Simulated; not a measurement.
Model: C(111) 1x1 surface, 12 top atoms, 3 bilayers, bottom bilayer H-capped and fixed, every top atom capped by H; cell 7.5 x 8.7 Å; about 5 Å thick over the host's atoms, 36 atoms held. Level of theory: PBE-D3(BJ) (plane waves to 420 eV, PAW). k mesh 2 x 1 x 1. Some slab states were started with spin and the others were run without it. Slab thickness, cell and mesh are as stated and are not converged limits. Energies are static: no zero-point or thermal part. Each state was relaxed from one prepared geometry.

One O a cell is brought to C(111):H. Relaxed result near the molecule:

```csv
atom,x (Å),y (Å),z (Å)
C(33),3.781,2.162,6.609
H(47),4.015,2.623,8.715
H(62),2.519,4.351,7.821
C(67),5.022,2.906,6.356
H(79),6.348,2.141,7.851
C(80),5.047,4.354,6.610
H(94),4.773,3.942,8.672
O(b0),4.336,3.334,9.314
```

What is the energy change on arrival against the free O and the slab before, and how much of it is dispersion?

-1.45 eV (negative: bound); the D3 term gives -0.08 eV of it, the free O being spin-polarised. The O has pulled two H atoms off the surface and formed a water molecule: H(47)-O(b0) 0.98 Å, H(94)-O(b0) 0.99 Å. The water sits above C(33) and C(80), which have lost their H caps, so the energy is that of this double H abstraction, not of O bonded to carbon or inserted into a C-H bond.
